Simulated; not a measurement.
BAsO4 (I-4, No. 82, 6 atoms in the cell; start COD 1010300) was calculated with G0W0@PBEsol (hard PAW, contour deformation, complete-basis limit).

Numerical settings: largest k mesh 6×6×6 (not extrapolated in the mesh).

Cell (measured lattice):

```cif
data_AsBO4
_chemical_formula_sum 'As1 B1 O4'
_space_group_name_H-M_alt 'P 1'
_space_group_IT_number 1
_cell_length_a 4.63501
_cell_length_b 4.63501
_cell_length_c 4.63501
_cell_angle_alpha 122.511
_cell_angle_beta 122.511
_cell_angle_gamma 85.703
loop_
_space_group_symop_operation_xyz
  'x, y, z'
loop_
_atom_site_label
_atom_site_type_symbol
_atom_site_fract_x
_atom_site_fract_y
_atom_site_fract_z
_atom_site_occupancy
As1 As 0.00000 0.00000 0.00000 1
B1 B 0.75000 0.25000 0.50000 1
O1 O 0.40000 0.30000 0.42000 1
O2 O 0.70000 0.12000 0.10000 1
O3 O 0.88000 0.98000 0.58000 1
O4 O 0.02000 0.60000 0.90000 1
```

Task: Predict the band gap.

Result: 
band gap: 8.27 eV (indirect)

Note: the file's cell can be that of a phase stable at another temperature; cell and atoms aren't relaxed at this level; the gap holds a correction of +0.26 eV to the complete basis.

Spin–orbit coupling is not included.

Computed values are for the static lattice.

The result took about 5 core-hours (a rough figure).
